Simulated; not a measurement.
## Convergence test for a (001) slab of CdSe (cut from a parent of space group no. 186; 4 atoms in the cell)

```
CdSe
1.0
    4.34609     0.00000     0.00000
   -2.17305     3.76382     0.00000
    0.00000     0.00000    20.21040
Cd Se
2 2
Cartesian
  2.13932   1.25059   6.99070
  0.00941   2.58871  10.52254
  2.11238   1.24124   9.59933
  0.08498   2.44710  13.30835
```

Method: PBE (plane waves, PAW).

The starting cell comes from a database of computed structures (which also holds hypothetical and non-ambient phases and stackings), without a prior relaxation at this level. The slab is cut from that crystal, and its faces are unrelaxed. Its atoms were displaced at random. Spin polarisation is off, though cut faces can carry moments; the slab shows no gap. In the base run, forces exceed 1 eV/Å. Without a gap the base run's 4 4 1 mesh is coarse (it stands for a supercell whose shortest in-plane vector is 17 Å).

Held fixed: basis.ecutwfc = 420 eV; hamiltonian.xc = pbe; hamiltonian.pseudopotentials = {kind: paw} (the program's default PAW files); scf.occupations.method = methfessel_paxton; scf.occupations.width = 0.136 eV; efield.axis = 3; efield.dipole_correction = true.

ΔF is the free energy per atom less that of the last row (21 21 1).

The series runs over kpoints.mp_grid.grid = 1 1 1; 2 2 1; 3 3 1; 4 4 1; 5 5 1; 6 6 1; 7 7 1; 8 8 1; 10 10 1; 12 12 1; 14 14 1; 17 17 1; 21 21 1.

Question: From which setting on does the energy stay within 10 meV/atom of the last one?

Answer: From kpoints.mp_grid.grid = 3 3 1 on; the one before it is off by 180 meV/atom.

Question: From which setting on does the largest force stay within 0.02 eV/Å of the last one?

Answer: From kpoints.mp_grid.grid = 7 7 1 on; the one before it still gives 1.299 eV/Å. The value it settles on is 1.270 eV/Å at this level of theory and with the other settings as held.

```tsv
kpoints.mp_grid.grid	ΔF (meV/atom)	largest force (eV/Å)	k-points	iterations
1 1 1	1169.9	2.763	1	19
2 2 1	179.1	1.417	4	13
3 3 1	-2.0	1.185	5	15
4 4 1	1.03	1.297	10	10
5 5 1	-0.58	1.262	13	11
6 6 1	2.8	1.299	20	10
7 7 1	0.88	1.259	25	10
8 8 1	0.54	1.278	34	10
10 10 1	-0.01	1.276	52	9
12 12 1	0.11	1.272	74	9
14 14 1	-0.01	1.270	100	9
17 17 1	0.00	1.270	145	9
21 21 1	0.00	1.270	221	9
```

Keys are those of the program.
